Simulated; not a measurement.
Consider a 20-atom cell of (Ba,Sr)ZrS3 started in the GdFeO3-type perovskite structure, site fractions Ba 0.500, Sr 0.500, short-range order +0.33 in the first shell of the mixed sites (0 is random, a negative value favours unlike neighbours), space group Pmc2_1 at the end, an ordered arrangement that its symmetry holds. Its start:

```yaml
crystal:
  lattice:
    - [0.00000, 0.00000, 6.94579]
    - [7.18742, 0.00000, 0.00000]
    - [0.00000, 9.97677, 0.00000]
  atoms:
    - { symbol: Sr, position: [0.02198, 0.06978, 0.25000] }
    - { symbol: Ba, position: [0.98110, 0.94175, 0.75000] }
    - { symbol: Ba, position: [0.51890, 0.44175, 0.75000] }
    - { symbol: Sr, position: [0.47802, 0.56978, 0.25000] }
    - { symbol: Zr, position: [0.50121, 0.00088, 0.00370] }
    - { symbol: Zr, position: [0.99879, 0.50088, 0.00370] }
    - { symbol: Zr, position: [0.99879, 0.50088, 0.49630] }
    - { symbol: Zr, position: [0.50121, 0.00088, 0.49630] }
    - { symbol: S, position: [0.59414, 0.97506, 0.25000] }
    - { symbol: S, position: [0.42984, 0.01072, 0.75000] }
    - { symbol: S, position: [0.07016, 0.51072, 0.75000] }
    - { symbol: S, position: [0.90586, 0.47506, 0.25000] }
    - { symbol: S, position: [0.79934, 0.20461, 0.96626] }
    - { symbol: S, position: [0.20096, 0.79585, 0.04833] }
    - { symbol: S, position: [0.29904, 0.29585, 0.04833] }
    - { symbol: S, position: [0.70066, 0.70461, 0.96626] }
    - { symbol: S, position: [0.70066, 0.70461, 0.53374] }
    - { symbol: S, position: [0.29904, 0.29585, 0.45167] }
    - { symbol: S, position: [0.20096, 0.79585, 0.45167] }
    - { symbol: S, position: [0.79934, 0.20461, 0.53374] }
```

Values marked by level come from PBE (plane waves to 420 eV, PAW); HSE06 (plane waves to 420 eV, PAW). Geometries and values that name no level are of the first. Scalar-relativistic, without spin–orbit coupling; PBE gaps are too small against experiment. Its k-point mesh 3×3×2, Fermi–Dirac width 0.01 eV. HSE06 ran on meshes of its own (2×2×2); its edges and gaps are taken over the mesh and over extra points off it, mostly where PBE has its edges.

Problem. Predict the alloy's volume, bond lengths and gap.

Solution. The volume per atom is 24.61 Å³. The S–Zr bonds comes out as 2.565 Å on average, from 2.537 to 2.629 (24), the Ba–S bonds is 3.331 Å on average, from 3.125 to 3.845 (18) and the S–Sr bonds is 3.166 Å on average, from 3.015 to 3.351 (16). The Ba–Zr bonds comes out as 4.340 Å on average, from 4.061 to 4.723 (16) and the check of the structure type is not passed: over a tenth of the atoms count other neighbours than the ideal type within 1.2 times their shortest bond (scaled by covalent radii), so no mixing enthalpy is given. The PBE gap over the mesh and listed points off it comes out as 1.19 eV and the HSE06 gap (2×2×2 mesh) is 1.97 eV.
